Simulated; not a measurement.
## PtSb (model structure, started from the CoSn type, P6/mmm, No. 191, 6 atoms in the cell): properties by level of theory

```
level (code)           lattice parameter a (Å)  c axis length (Å)
---------------------  -----------------------  -----------------
PBEsol                              ?                  ?
r²SCAN                              ?              4.242
r²SCAN+rVV10                    5.927              4.250
```

### Question
Fill in the missing entries.

### Answer

- PBEsol, lattice parameter a (Å): 5.799
- PBEsol, c axis length (Å): 4.412
- r²SCAN, lattice parameter a (Å): 5.973

The program's density-functional and Hartree–Fock values are scalar-relativistic unless marked +SOC, with PAW data made under PBE.

The crystal itself was run without spin with PBEsol, r²SCAN, r²SCAN+rVV10; a magnetic state was not tried in these runs.

Computed values are for the static lattice.

A model structure was made by putting elements into a prototype or built by hand; it is no filed structure, need not be a known phase, and can be a saddle point held by its symmetry.
